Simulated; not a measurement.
```xyz
6
Lattice="3.3128 0.0000 0.0000 -1.6564 2.8690 0.0000 0.0000 0.0000 27.6000" Properties=species:S:1:pos:R:3 pbc="T T T"
S      1.6564     0.9563     9.1193
Ta     0.0000     1.9127    10.6897
S      1.6564     0.9563    12.2486
Se     0.0000     0.0000    15.1322
W      0.0000     1.9127    16.8016
Se     0.0000     0.0000    18.4785
```

Calculation: PBE+D3(BJ) (plane waves to 420 eV, PAW). Spin–orbit coupling is left out; the runs are not spin-polarised; with elements this heavy it can move edges by tenths of an eV. Its k-point mesh 15×15×1, Fermi–Dirac width 0.05 eV. A dipole correction is on.

**Question.** Name the layers and their stacking, and give its binding and band alignment.

**Answer.** WSe2 (1×1) on TaS2 (1×1), started at antiparallel, shifted by (2/3,1/3) (TaS2 trigonal-prismatic (1H); WSe2 trigonal-prismatic (1H); facing atoms over hollows or bridges; layers strained to one cell).
step of the vacuum level across the stack (top less bottom): -0.85 eV
in-plane strain of WSe2 against the same sheet relaxed alone: +0.8 %
interaction energy of the frozen layers: -35.4 meV/Å²
interaction energy without the D3 term at this geometry: +5.6 meV/Å²
work functions of the lower and upper faces: 5.97 and 5.12 eV
electron and hole barriers of WSe2, by shifting the isolated sheet's edges rigidly with the potential inside it: 1.57 and 0.00 eV
work function of the free TaS2 face: 5.90 eV
electron barrier by the Schottky–Mott rule, from the layers frozen as in the stack: 2.36 eV
